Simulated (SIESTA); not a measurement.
Short convergence ladders for the (001) slab of MnO (cut from a parent of space group no. 225; 8 atoms in the cell)

```
MnO
1.0
    3.12386     0.00000     0.00000
   -3.12386     3.12386     0.00000
    0.00000     0.00000    20.62670
Mn O
4 4
Direct
  0.00000   0.00000   0.44645
  0.00000   0.50000   0.33937
  0.00000   0.00000   0.66063
  0.00000   0.50000   0.55354
  0.00000   0.50000   0.44645
  0.00000   0.00000   0.33937
  0.00000   0.50000   0.66063
  0.00000   0.00000   0.55354
```
Moments meant for the start (each program seeds them in its own way; μB, in the order of the atoms Mn Mn Mn Mn O O O O): 4.0 4.0 4.0 4.0 0.0 0.0 0.0 0.0. This is a ferromagnetic start, as for all slabs here, whereas bulk MnO is antiferromagnetic in its ground state.

Base method: GGA PBE+U, numerical atomic orbitals DZP, PseudoDojo PBE standard norm-conserving potentials (rewritten from UPF to PSML) run with SIESTA.

Base settings: XC.functional = GGA; XC.authors = PBE; potentials = PseudoDojo PBE standard; PAO.BasisSize = DZP; PAO.EnergyShift = 0.01 Ry; MeshCutoff = 300 Ry; kgrid.MonkhorstPack = 5 5 1; OccupationFunction = FD; ElectronicTemperature = 10 meV; Spin = polarized.

Core times come from one kind of shared machine, to one figure; runs under 30 s give none.

**The k-point mesh**

Only quantities that move along the ladder and can be compared are tabulated.

```tsv
kgrid.MonkhorstPack	free energy less the last step's (meV/atom)	largest difference of a force vector from the last step's (eV/Å)	gap on the mesh (eV)	core time / last (rough)
3 3 1	18.95	0.023	0.755	0.2
5 5 1	0.95	0.003	0.455	0.2
6 6 1	0.26	0.001	0.277	0.2
8 8 1	0.02	0.000	0.277	0.2
28 28 1	0.00	0.000	0.277	1
```

Coarsest kgrid.MonkhorstPack that holds the forces within 0.01 eV/Å of the last step, with all finer ones: 5 5 1, at about 0.2 of the last step's time; the step before is off by 0.023 eV/Å.

Coarsest kgrid.MonkhorstPack that holds the free energy within 5 meV/atom of the last step, with all finer ones: 5 5 1, at about 0.2 of the last step's time; the step before is off by 19 meV/atom.

**The depth of the slab**

On a (001) slab of MnO (cut from a parent of space group no. 225; 4 atoms in the cell), and deeper slabs.

The bulk cell stands at 8.0 GPa at this level, so the slab is strained in the plane.

The mesh stays at 5 5 1, which gives the 8-atom slab a gap of 0.455 eV where finer meshes give 0.277 eV. This mesh error is larger than the whole change along the ladder, so the rows don't show how the converged gap depends on depth.

Only quantities that move along the ladder and can be compared are tabulated; forces are left out, as grid noise moves with the cell.

```csv
atoms,gap on the mesh (eV),core time / last (rough)
4,0.421,0.2
8,0.455,0.3
12,0.460,0.5
16,0.469,1
20,0.477,1
```

On the base run: the starting cell has typed, rounded lattice constants, without a prior relaxation at this level. The slab is cut from that crystal, and its faces are unrelaxed. Its lattice was rescaled by up to half a per cent. The magnetic order is the one reached from the typed start; others were not searched systematically. With U or open f shells several self-consistent states can exist. Values carry the incompleteness of an atom-centred basis. Another mesh or the band path of this cell gives a smaller gap, so this value is not converged in the mesh.
